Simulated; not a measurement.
Some atoms of an NVE trajectory of In (body-centred tetragonal), cell In36, begun in the crystal structure, held near 10 GPa [in the run: it stayed crystalline; mean temperature 311 K (target 300 K); density 8.16 g/cm³, volume -11 % from the start crystal's; cell edges -8, -8, +5 % from the start crystal's; besides heat or pressure, so large a change may come from the coarse k-mesh (2×2×2, shifted by half a step), on which this metal shows a false gap, from the level's miss, or from another phase or state]; time step 4.0 fs, velocity Verlet. Method: PBE (plane waves, PAW). On the run's last frame a denser k-mesh moved the forces by 0.045 eV/Å rms, the static pressure by 0.01 GPa and the free energy by 40 meV/atom, which is about how far such values are converged.

| atom | mass (u) | x y z (Å) | v (Å/fs) | F (eV/Å) |
|---|---|---|---|---|
| In6 | 114.818 | 1.44555 4.43535 2.40820 | 0.001094 0.000579 0.001111 | -0.2726 -0.1635 0.2425 |
| In15 | 114.818 | 2.81557 0.39474 4.85645 | 0.002443 -0.000305 -0.000067 | -0.2786 -0.3123 -0.1564 |
| In20 | 114.818 | 4.37294 4.53466 7.73170 | 0.001484 0.001282 -0.001653 | -0.3144 -0.2470 -0.1832 |
| In22 | 114.818 | 4.11598 7.80979 2.33015 | 0.001375 0.001065 -0.001543 | 0.5224 0.1311 0.2102 |
| In25 | 114.818 | 5.52113 0.30625 -0.04537 | -0.000013 -0.003240 -0.000675 | -0.1428 -0.4616 -0.2266 |
| In30 | 114.818 | 7.42893 4.61899 2.52931 | -0.002256 0.002486 -0.000219 | -0.1757 0.2628 -0.0682 |

**Question.** Give their positions one step later.

**Answer.** x' = x + vΔt + FΔt²/(2m), with 1 eV/(Å·u) = 0.0096485 Å/fs².
| atom | x' y' z' (Å) |
|---|---|
| In6 | 1.44974 4.43756 2.41281 |
| In15 | 2.82516 0.39331 4.85608 |
| In20 | 4.37867 4.53962 7.72497 |
| In22 | 4.12183 7.81414 2.32412 |
| In25 | 5.52098 0.29298 -0.04822 |
| In30 | 7.41979 4.62911 2.52839 |
